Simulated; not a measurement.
# TiAl, response to strain

The reference is TiAl (space group P4/mmm, No. 123; a = 2.796 Å, c = 4.038 Å; relaxed with 0.1 eV smearing). Axes: x, y, z lie along a, b, c of the conventional cell.

Strains are applied to the cell and any free atomic positions relax.

Calculations: DFT with PBEsol, PAW potentials and a 420 eV plane-wave cutoff, scalar-relativistic without spin-orbit coupling.

Candidates:
(a) uniaxial strain ε_xx = −1.50 %
(b) uniaxial strain ε_xx = +2.50 %
(c) uniaxial strain ε_xx = −2.00 %

Notes on the quantities. energy relative to the base: free energy F.

Order them by energy relative to the base, lowest first.

(a) uniaxial strain ε_xx = −1.50 % (+2.4 meV/atom), (c) uniaxial strain ε_xx = −2.00 % (+4.3 meV/atom), (b) uniaxial strain ε_xx = +2.50 % (+6.0 meV/atom)

Whether these cells are dynamically stable was not tested. All final runs are without spin polarisation.
